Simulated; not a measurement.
**MgF2: response to strain**

Consider MgF2 in the rutile structure (space group P4_2/mnm, No. 136; a = 4.639 Å, c = 3.062 Å). Axes: x, y, z lie along a, b, c of the conventional cell.

Strains are applied to the cell and any free atomic positions relax; under biaxial strain the out-of-plane vector relaxes too; under stress the whole cell relaxes.

Levels (PAW): PBEsol (420 eV, no spin-orbit coupling); r2SCAN (500 eV, no spin-orbit coupling); HSE06 (420 eV, spin-orbit coupling left out).

Band gaps by level, all at the geometries relaxed with PBEsol:

```tsv
case	PBEsol	r2SCAN	HSE06
base	6.89 eV	7.98 eV	9.38 eV
biaxial strain −3.88 %, plane normal [001], relaxed out of plane	7.14 eV	8.24 eV	9.65 eV
biaxial strain +1.94 %, plane normal [001], relaxed out of plane	6.75 eV	7.84 eV	9.23 eV
uniaxial stress, 8 GPa tension along x	6.70 eV	7.76 eV	9.13 eV
tensor shear ε_yz = +0.80 %	6.89 eV	7.98 eV	9.38 eV
```

Single points use the geometry relaxed with PBEsol. Stability under load was not tested beyond the relaxation. The base started in Pnnm and relaxed to P4_2/mnm at this level.
